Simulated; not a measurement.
Starting geometry of a relaxation of a model of amorphous Ge45S45, as a machine-learned potential (CHGNet) left it. It is a model cell: composition and starting density were chosen by hand, and all elements were melted together.

```
CELL_PARAMETERS angstrom
     13.34856     0.00000     0.00000
      0.00000    13.34856     0.00000
      0.00000     0.00000    13.34856
ATOMIC_POSITIONS crystal
  Ge 0.98728 0.74295 0.60626
  Ge 0.19173 0.88756 0.09119
  Ge 0.88779 0.95713 0.01650
  Ge 0.39161 0.92357 0.89155
  Ge 0.05373 0.36741 0.42287
  Ge 0.55556 0.90882 0.07655
  Ge 0.74418 0.15140 0.25761
  Ge 0.60511 0.63821 0.19325
  Ge 0.67881 0.17194 0.64412
  Ge 0.80587 0.48266 0.29633
  Ge 0.88913 0.67565 0.16701
  Ge 0.27927 0.47581 0.33638
  Ge 0.07529 0.81348 0.75793
  Ge 0.80348 0.95884 0.22540
  Ge 0.22607 0.59940 0.55645
  Ge 0.87422 0.09871 0.44938
  Ge 0.54765 0.74994 0.79679
  Ge 0.44356 0.24320 0.54490
  Ge 0.24559 0.13908 0.68316
  Ge 0.90739 0.82102 0.45653
  Ge 0.17115 0.07786 0.88174
  Ge 0.70524 0.76068 0.58094
  Ge 0.33658 0.64126 0.19274
  Ge 0.10894 0.52900 0.76576
  Ge 0.08424 0.14020 0.16704
  Ge 0.42389 0.70186 0.56548
  Ge 0.54638 0.00725 0.43859
  Ge 0.22414 0.03905 0.35952
  Ge 0.74147 0.14762 0.05781
  Ge 0.21390 0.43947 0.08494
  Ge 0.39192 0.52229 0.90634
  Ge 0.94817 0.23857 0.89933
  Ge 0.72228 0.79678 0.17536
  Ge 0.58243 0.42601 0.15052
  Ge 0.84383 0.92155 0.65272
  Ge 0.81037 0.33328 0.53807
  Ge 0.63077 0.06712 0.84156
  Ge 0.98197 0.35190 0.71043
  Ge 0.70793 0.31285 0.88073
  Ge 0.98919 0.90518 0.25837
  Ge 0.38241 0.85004 0.35768
  Ge 0.86185 0.71041 0.85085
  Ge 0.43658 0.40528 0.72213
  Ge 0.22908 0.25932 0.92294
  Ge 0.40584 0.22980 0.28502
  S  0.04646 0.67313 0.86473
  S  0.17457 0.37562 0.23509
  S  0.67785 0.54399 0.06887
  S  0.69988 0.83934 0.00389
  S  0.78152 0.14765 0.78595
  S  0.23407 0.42996 0.49946
  S  0.91003 0.18475 0.29676
  S  0.54774 0.18553 0.41217
  S  0.25763 0.78268 0.26776
  S  0.92259 0.50459 0.18371
  S  0.09004 0.07891 0.73001
  S  0.00291 0.97541 0.45018
  S  0.84030 0.66668 0.67779
  S  0.30548 0.93839 0.47815
  S  0.59694 0.20490 0.97299
  S  0.91488 0.89284 0.81797
  S  0.82823 0.29985 0.01954
  S  0.10364 0.37135 0.97652
  S  0.27951 0.19524 0.40601
  S  0.40652 0.83867 0.73984
  S  0.54571 0.46210 0.84513
  S  0.19983 0.90381 0.90944
  S  0.01230 0.83669 0.07888
  S  0.99136 0.73861 0.32223
  S  0.35910 0.37991 0.02069
  S  0.74353 0.98174 0.39293
  S  0.57263 0.64580 0.65005
  S  0.67694 0.88901 0.69738
  S  0.70840 0.61311 0.33332
  S  0.88916 0.46845 0.44496
  S  0.43225 0.40401 0.31101
  S  0.43328 0.80174 0.01123
  S  0.01357 0.09640 0.00236
  S  0.52428 0.12648 0.71419
  S  0.27276 0.58665 0.72930
  S  0.81442 0.40004 0.69990
  S  0.48196 0.96127 0.27856
  S  0.05276 0.57836 0.59586
  S  0.24542 0.30053 0.75261
  S  0.23693 0.05242 0.14549
  S  0.20707 0.60441 0.07978
  S  0.99393 0.25851 0.55794
  S  0.53591 0.38337 0.58458
  S  0.48897 0.73247 0.40865
  S  0.69849 0.35514 0.26771
```

Method: PBE, scalar-relativistic without spin-orbit coupling (plane waves to 420 eV, PAW). Sampling: one k-point at (1/4, 1/4, 1/4); Fermi-Dirac width 0.05 eV; no spin polarisation. The cell may change its shape at fixed volume.

Bonds are counted up to Ge-Ge 2.85 Å, Ge-S 2.78 Å, S-S 2.39 Å.

**Question.** What does the relaxation do?

**Answer.** The energy falls by 127 meV/atom in 44 steps, and the largest force component goes from 1.02 to 0.026 eV/Å. The calculation finished and met its thresholds. Stress components of up to 0.0 GPa stay. Mean coordination at one set of cut-offs (metal atoms count anions alone where O, N, F or Cl are present): Ge 2.84 to 3.36, S 2.44 to 2.69.

**Question.** Which 6 atoms move most, and how (Å, apart from the cell's own change and a common shift)?

**Answer.** 
| atom | dx | dy | dz |
|---|---|---|---|
| Ge31 | 1.40 | 0.53 | 1.31 |
| Ge19 | -1.14 | -0.50 | -0.79 |
| Ge42 | -0.31 | -1.21 | -0.66 |
| S84 | 0.42 | -1.22 | -0.57 |
| Ge16 | -1.06 | -0.15 | 0.75 |
| S62 | 0.26 | 0.63 | -1.11 |
